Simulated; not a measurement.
A geometry from early in the relaxation of a constructed model of the (111) surface of germanium, (√3x√3)R30° Al adatom at T4 (bottom of the slab: 3 H on 3 bottom sites).

```yaml
crystal:
  lattice:
    - [6.10940, 3.52727, 0.00000]
    - [-6.10940, 3.52727, 0.00000]
    - [0.00000, 0.00000, 30.50000]
  atoms:
    - { symbol: Ge, position: [0.00000, 0.00000, 0.32104] }
    - { symbol: Ge, position: [0.33333, 0.66667, 0.32104] }
    - { symbol: Ge, position: [0.66667, 0.33333, 0.32104] }
    - { symbol: Ge, position: [0.00000, 0.66667, 0.34830] }
    - { symbol: Ge, position: [0.33333, 0.33333, 0.34830] }
    - { symbol: Ge, position: [0.66667, 0.00000, 0.34830] }
    - { symbol: Ge, position: [0.00000, 0.66667, 0.43007] }
    - { symbol: Ge, position: [0.33333, 0.33333, 0.43007] }
    - { symbol: Ge, position: [0.66667, 0.00000, 0.43007] }
    - { symbol: Ge, position: [0.00000, 0.33333, 0.45733] }
    - { symbol: Ge, position: [0.33333, 0.00000, 0.45733] }
    - { symbol: Ge, position: [0.66667, 0.66667, 0.45733] }
    - { symbol: Ge, position: [0.00000, 0.33333, 0.53911] }
    - { symbol: Ge, position: [0.33333, 0.00000, 0.53911] }
    - { symbol: Ge, position: [0.66667, 0.66667, 0.53911] }
    - { symbol: Ge, position: [0.00000, 0.00000, 0.56637] }
    - { symbol: Ge, position: [0.33333, 0.66667, 0.56637] }
    - { symbol: Ge, position: [0.66667, 0.33333, 0.56637] }
    - { symbol: Ge, position: [0.00000, 0.00000, 0.64814] }
    - { symbol: Ge, position: [0.33333, 0.66667, 0.64814] }
    - { symbol: Ge, position: [0.66667, 0.33333, 0.64814] }
    - { symbol: Ge, position: [0.00000, 0.66667, 0.67540] }
    - { symbol: Ge, position: [0.33333, 0.33333, 0.67540] }
    - { symbol: Ge, position: [0.66667, 0.00000, 0.67540] }
    - { symbol: H, position: [0.00000, 0.00000, 0.26956] }
    - { symbol: H, position: [0.33333, 0.66667, 0.26956] }
    - { symbol: H, position: [0.66667, 0.33333, 0.26956] }
    - { symbol: Al, position: [0.00000, 0.00000, 0.73044] }
```

Model: 28-atom slab, 14.1 Å thick at the start with caps and adatoms, 5x5x1 mesh, Fermi-Dirac 0.025 eV, dipole correction, one frame; symmetry of the start imposed; no spin (no spin-polarised run to compare, though such a face may carry moments), no spin-orbit, no U.

Task: Which of the free atoms feel forces over three tenths of the largest in PBE, and what are they? Held atoms (counted from 1): 1, 2, 3, 4, 5, 6.

Result: 

```
atom  Fx (eV/Å)     Fy     Fz
----  ---------  -----  -----
Ge19       0.00   0.00  -2.42
Ge22      -0.41   0.24   0.65
Ge23       0.00  -0.47   0.65
Ge24       0.41   0.24   0.65
```
